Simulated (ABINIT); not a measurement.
# Worked example: self-consistent single point of Sr3In (Fm-3m, 4 atoms in the cell) in ABINIT

Method: PBEsol, norm-conserving pseudopotentials (PseudoDojo nc-sr-04 PBEsol standard) (plane waves; ABINIT).

Input as run:

```
# Sr3In, PseudoDojo nc-sr-04 PBEsol standard
pp_dirpath "./"
pseudos "Sr.upf, In.upf"
acell 6.1298309044 6.1298309044 6.1298309044 Angstrom
rprim
        -0.0000000000    0.7071067812    0.7071067812
         0.7071067812    0.0000000000    0.7071067812
         0.7071067812    0.7071067812   -0.0000000000
natom 4
ntypat 2
znucl 38 49
typat 1 1 1 2
xcart
        12.2863709284   12.2863709284   12.2863709284
         4.0954569761    4.0954569761    4.0954569761
         8.1909139523    8.1909139523    8.1909139523
         0.0000000000    0.0000000000    0.0000000000
ecut 35
occopt 3
tsmear 0.1 eV
nband 29
kptopt 1
ngkpt 7 7 7
nshiftk 1
shiftk 0 0 0
nstep 60
toldfe 1.0e-09
prtwf 0
prtden 0
prtvol 1
```

Log, with long lists cut:

```
 Symmetries : space group Fm -3 m (#225); Bravais cF (face-center cubic)

 -outvars: echo values of preprocessed input variables --------
            acell      1.1583701650E+01  1.1583701650E+01  1.1583701650E+01 Bohr
             ecut      3.50000000E+01 Hartree
              ixc     -116133
         kptrlatt        7    0    0      0    7    0      0    0    7
          kptrlen      8.10859116E+01
            natom           4
            nband          29
            ngfft          64      64      64
             nkpt          20
            nstep          60
             nsym          48
           ntypat           2
           occopt           3
            rprim     -0.0000000000E+00  7.0710678120E-01  7.0710678120E-01
                       7.0710678120E-01  0.0000000000E+00  7.0710678120E-01
                       7.0710678120E-01  7.0710678120E-01 -0.0000000000E+00
          spgroup         225
           toldfe      1.00000000E-09 Hartree
           tsmear      3.67493254E-03 Hartree
            typat      1  1  1  2
             xred      7.5000000000E-01  7.5000000000E-01  7.5000000000E-01
                       2.5000000000E-01  2.5000000000E-01  2.5000000000E-01
                       5.0000000000E-01  5.0000000000E-01  5.0000000000E-01
                       0.0000000000E+00  0.0000000000E+00  0.0000000000E+00
            znucl       38.00000   49.00000

== DATASET  1 ==================================================================

 Real(R)+Recip(G) space primitive vectors, cartesian coordinates (Bohr,Bohr^-1):
 R(1)=  0.0000000  8.1909140  8.1909140  G(1)= -0.0610432  0.0610432  0.0610432
 R(2)=  8.1909140  0.0000000  8.1909140  G(2)=  0.0610432 -0.0610432  0.0610432
 R(3)=  8.1909140  8.1909140  0.0000000  G(3)=  0.0610432  0.0610432 -0.0610432
 Unit cell volume ucvol=  1.0990744E+03 bohr^3
 Angles (23,13,12)=  6.00000000E+01  6.00000000E+01  6.00000000E+01 degrees

 getcut: wavevector=  0.0000  0.0000  0.0000  ngfft=  64  64  64
         ecut(hartree)=     35.000   => boxcut(ratio)=   2.07460

12 -116133 2 -1 1834                          pspcod,pspxc,lmax,lloc,mmax
     nproj     2     2     2

12 -116133 2 -1 1940                          pspcod,pspxc,lmax,lloc,mmax
     nproj     2     2     2

   2.69065542E+03                                ecore*ucvol(ha*bohr**3)

_setup2: Arith. and geom. avg. npw (full set) are   10871.501   10871.490

--- !BeginCycle
solver: {iscf: 7, nstep: 60, nline: 4, wfoptalg: 0, }
tolerances: {toldfe: 1.00E-09, }
...

     iter   Etot(hartree)      deltaE(h)  residm     vres2
 ETOT  1  -166.86377563310    -1.669E+02 5.820E-01 2.753E+03
 ETOT  2  -168.51716252943    -1.653E+00 2.043E-02 4.629E+03
 ETOT  3  -168.83263470804    -3.155E-01 6.218E-03 1.108E+03
 ETOT  4  -168.87194071032    -3.931E-02 6.319E-03 6.143E+02
 ETOT  5  -168.91851367803    -4.657E-02 1.905E-03 3.345E+01
 ETOT  6  -168.92073709689    -2.223E-03 3.295E-03 3.929E+00
   [... 2 lines left out ...]
 ETOT  9  -168.92102890888    -1.844E-07 1.690E-04 4.044E-04
 ETOT 10  -168.92102894718    -3.830E-08 4.245E-04 2.489E-05
 ETOT 11  -168.92102894875    -1.573E-09 5.840E-05 3.722E-06
 ETOT 12  -168.92102894897    -2.252E-10 1.794E-04 9.344E-09
 ETOT 13  -168.92102894897     5.485E-12 2.745E-05 1.389E-10

 At SCF step   13, etot is converged :
  for the second time, diff in etot=  5.485E-12 < toldfe=  1.000E-09

 Cartesian components of stress tensor (hartree/bohr^3)
  sigma(1 1)=  3.80833848E-05  sigma(3 2)=  0.00000000E+00
  sigma(2 2)=  3.80833848E-05  sigma(3 1)=  0.00000000E+00
  sigma(3 3)=  3.80833848E-05  sigma(2 1)=  0.00000000E+00

 ----iterations are completed or convergence reached----

 reduced coordinates (array xred) for    4 atoms
       0.750000000000      0.750000000000      0.750000000000
       0.250000000000      0.250000000000      0.250000000000
       0.500000000000      0.500000000000      0.500000000000
       0.000000000000      0.000000000000      0.000000000000
 cartesian forces (eV/Angstrom) at end:
    1      0.00000000000000    -0.00000000000000    -0.00000000000000
    2      0.00000000000000     0.00000000000000    -0.00000000000000
    3     -0.00000000000000    -0.00000000000000     0.00000000000000
    4     -0.00000000000000    -0.00000000000000     0.00000000000000
 frms,max,avg= 2.9569882E-28 6.3390990E-28   0.000E+00  0.000E+00  0.000E+00 e/A
 length scales= 11.583701650215 11.583701650215 11.583701650215 bohr
              =  6.129830904400  6.129830904400  6.129830904400 angstroms
 Fermi (or HOMO) energy (hartree) =   0.19766   Average Vxc (hartree)=  -0.31696
 Eigenvalues (hartree) for nkpt=  20  k points:
 kpt#   1, nband= 29, wtk=  0.00292, kpt=  0.0000  0.0000  0.0000 (reduced coord)
  -1.14318   -1.13005   -1.12975   -0.48437   -0.48437   -0.48437   -0.47109   -0.47109
  -0.47109   -0.46673   -0.46673   -0.46673   -0.31409   -0.31409   -0.31409   -0.31365
  -0.31365   -0.00746    0.17886    0.17886    0.17886    0.18732    0.20160    0.20160
   0.23755    0.23755    0.23755    0.33479    0.33480
      occupation numbers for kpt#   1
   2.00000    2.00000    2.00000    2.00000    2.00000    2.00000    2.00000    2.00000
   2.00000    2.00000    2.00000    2.00000    2.00000    2.00000    2.00000    2.00000
   2.00000    2.00000    1.98808    1.98808    1.98808    1.88682    0.51012    0.51012
   0.00004    0.00004    0.00004    0.00000    0.00000
 prteigrs : prtvol=0 or 1, do not print more k-points.

--- !EnergyTerms
comment             : Components of total free energy in Hartree
kinetic             :  6.90715835832741E+01
hartree             :  3.57786621330023E+01
xc                  : -4.46341318554909E+01
Ewald energy        : -1.03448727976850E+02
psp_core            :  2.44811035773653E+00
local_psp           : -1.28800348883475E+02
non_local_psp       :  6.67374300824287E-01
internal            : -1.68917478340979E+02
'-kT*entropy'       : -3.55060798967238E-03
total_energy        : -1.68921028948969E+02
total_energy_eV     : -4.59657496075656E+03
band_energy         : -1.73509546070829E+01
...

-Cartesian components of stress tensor (GPa)         [Pressure= -1.1205E+00 GPa]
- sigma(1 1)=  1.12045168E+00  sigma(3 2)=  0.00000000E+00
- sigma(2 2)=  1.12045168E+00  sigma(3 1)=  0.00000000E+00
- sigma(3 3)=  1.12045168E+00  sigma(2 1)=  0.00000000E+00

 Calculation completed.
```

The run converged in 13 iterations.

The starting cell comes from a database of computed structures (which also holds hypothetical and non-ambient phases and stackings), without a prior relaxation at this level.

Cost on one core of a shared machine: roughly 4 min.
